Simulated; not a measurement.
A computed series for RbHgF3: element substitutions

Take RbHgF3 in the cubic perovskite structure (space group Pm-3m, No. 221; a = 4.5341 Å) as the base.

Each row replaces one element on all its sites; cell and atoms are relaxed.

All numbers come from PBEsol, PAW, 420 eV (without spin-orbit coupling).

```csv
case,band gap,shortest interatomic distance
base,0.44 eV,2.267 Å
Rb → H,zero,2.147 Å
F → I,zero,2.951 Å
Rb → Na,0.22 eV,2.246 Å
```

The magnetic state is the one reached from the starting moments; the real material's order can differ, and small cells can't hold many antiferromagnetic ones. Spin-orbit coupling, missing from the scalar runs, can matter with Hg. Whether these cells are dynamically stable was not tested. As relaxed here, HgHF3, RbHgI3 and NaHgF3 are hypothetical phases, not in the database extracts checked. Spin-polarised in the final run: HgHF3; the other runs are not. Many cubic perovskites are stable only at high temperature; tilts and polar distortions were not tested. The zero or small gap of RbHgI3 and NaHgF3 can change with the level of theory.
